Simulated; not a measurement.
## Formation energy of GaCo (CsCl type, Pm-3m) from the elements: levels of theory

We look at the formation energy of GaCo (CsCl type, Pm-3m) from the elements. Reaction: Ga (Cmce) + Co (hcp) → GaCo (CsCl type). Negative: the products are lower in energy. The value is per atom of the solid.

GaCo (CsCl type, Pm-3m), 2 atoms in the cell; spin state with PBE: no moments. Conventional cell: a = b = c = 2.8823 Å, α = β = γ = 90.00°.

Co (hcp, P6₃/mmc), 2 atoms in the cell; spin state with PBE: parallel moments, net moment 3.2 μB a cell.

Method: PAW, neutral cells at 0 K with nuclei at rest, on structures from PBE. The program runs with its default PAW set. Other levels take these structures. The lattices are those relaxed with PBE, so at other levels the solids can be strained, which adds to the spread. A dispersion term (D3(BJ), or D4 for r2SCAN) was computed beside these levels and is taken off wherever the name lacks it. Spin states are those reached from the starting moments, not proven ground states.

```csv
Method,value (eV/atom)
PBE,-0.26
PBE+D3(BJ),-0.33
LDA,-0.38
PBEsol,-0.33
RPBE,(withheld)
```

Question: Fill in the missing entries.

Answer: 
- RPBE, value (eV/atom): -0.22

The levels span 0.16 eV/atom, from LDA (-0.38) to RPBE (-0.22).
